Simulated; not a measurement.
The parent structure is Cd in the hcp (Mg type) structure (space group P6_3/mmc, No. 194; a = 3.029 Å, c = 5.759 Å; relaxed with 0.1 eV smearing). Axes: x lies along a and z along c of the hexagonal cell.

Computed with PBE, spin-orbit coupling left out.

Now apply this change: an isotropic linear strain of +2.50 %; the atoms relax in the strained cell.

Question: Predict the stress tensor and what it implies for the stiffness.

Answer: Stress of the strained cell less that of the base (GPa, compression positive):
```
   -2.8     0.0     0.0
    0.0    -2.8     0.0
    0.0     0.0    -1.9
```

Then B = −ΔP/(ΔV/V₀) with ΔV/V₀ = 0.0769 gives secant stiffness values (nonlinear terms included at this strain): B (at held cell shape, above the free-shape value) ≈ 33 GPa.

As a check, the harmonic strain energy −½ V₀ Δσ:ε is 14 meV/atom; the computed energy rise is 15 meV/atom.

Stability against distortions was not tested.
